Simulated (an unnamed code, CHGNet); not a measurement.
## Lattice parameter a of fluorite LaH2 at several levels of theory

No measured value is used here.

```
level (code)        value (Å)
------------------  ---------
CHGNet 0.3.0            5.645
LDA (unnamed code)                ?
PBE (unnamed code)            5.661
PBEsol (unnamed code)         5.595
PBE-D4 (unnamed code)         5.575
rVV10 (unnamed code)          5.684
r²SCAN-D4 (unnamed code)          ?
```

**Question.** Some entries are withheld; supply them.

**Answer.** 
- LDA (unnamed code), value (Å): 5.557
- r²SCAN-D4 (unnamed code), value (Å): 5.637

CHGNet 0.3.0, LDA, PBE, PBEsol, PBE-D4, rVV10, r²SCAN-D4: the relaxation could not lower the start's symmetry, so the cell can be a saddle point above a distorted one. Cutoffs and k meshes differ between the levels. The unnamed code's density-functional and Hartree–Fock values are scalar-relativistic unless marked +SOC, with PAW data made under PBE.

Machine-learned potentials (CHGNet 0.3.0) are trained on DFT data: a solid inside that data is no test of them.
